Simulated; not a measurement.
What two layers a cell, second turned by 180° and shifted by a/√3 the other way, start P6_3/mmc does to MoTe2

Base system: MoTe2 in the 2H-MoS2 type structure (space group P6_3/mmc, No. 194; a = 3.542 Å, c = 14.182 Å; layered, stacked along the Cartesian z axis).

It is then changed as follows: the layers are restacked (two layers a cell, second turned by 180° and shifted by a/√3 the other way, start P6_3/mmc; a/√3 is a third of the long diagonal of a hexagonal layer's cell, and shifts in brackets are in units of the in-plane vectors) and relaxed.

Computed with r2SCAN+rVV10 (PAW, scalar-relativistic without spin-orbit coupling). Settings: 11×11×3 k-points, 0.05 eV Fermi–Dirac smearing.

The volume per atom increases by 2.483 Å³, from 25.68 Å³ to 28.17 Å³ and the lattice parameter a drops by 0.005 Å, from 3.542 Å to 3.537 Å. The c/a ratio increases by 0.4046 to 4.408 and the energy grows by 33 meV/atom. The band gap increases by 0.27 eV, from 0.87 eV to 1.14 eV and the gap character (in this cell's own zone, which can be folded) becomes indirect, H → K–Γ (40 % along) (base: indirect, Γ → K–Γ (40 % along)). The width of the top valence band falls by 0.18 eV (1.07 eV → 0.89 eV).

Final structure:

```xyz
6
Lattice="3.5374 0.0000 0.0000 -1.7687 3.0635 0.0000 0.0000 0.0000 15.5943" Properties=species:S:1:pos:R:3 pbc="T T T"
Te     0.0000     0.0000     2.1027
Mo     1.7687     1.0212     3.8986
Te     0.0000     0.0000     5.6945
Te     0.0000     0.0000     9.8999
Mo     0.0000     2.0423    11.6958
Te     0.0000     0.0000    13.4917
```

With Te present, leaving out spin-orbit coupling can change the band edges. Stability against distortions was not tested.
